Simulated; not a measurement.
A structure of PtSe2 on PtSe2 (PtSe2 octahedral (1T); facing atoms over hollows or bridges) off equilibrium:

```yaml
crystal:
  lattice:
    - [3.70673, 0.00000, 0.00000]
    - [-1.85337, 3.21013, 0.00000]
    - [0.00000, 0.00000, 26.54000]
  atoms:
    - { symbol: Se, position: [0.66667, 0.33333, 0.33911] }
    - { symbol: Pt, position: [0.00000, 0.00000, 0.38847] }
    - { symbol: Se, position: [0.33333, 0.66667, 0.43783] }
    - { symbol: Se, position: [0.83333, 0.33333, 0.56217] }
    - { symbol: Pt, position: [0.16667, 0.00000, 0.61153] }
    - { symbol: Se, position: [0.50000, 0.66667, 0.66089] }
```

Computed with PBE+D3(BJ) (plane waves to 420 eV, PAW). No spin–orbit coupling. Its k-point mesh 9×9×1, Fermi–Dirac width 0.01 eV. A dipole correction is on.

Q: What forces act on the atoms (eV/Å, in the order given)?

A: 
```csv
atom,Fx,Fy,Fz
Se1,0.021,0.010,-0.189
Pt2,-0.029,-0.008,0.107
Se3,0.038,0.016,0.218
Se4,-0.038,-0.016,-0.218
Pt5,0.029,0.008,-0.107
Se6,-0.021,-0.010,0.189
```
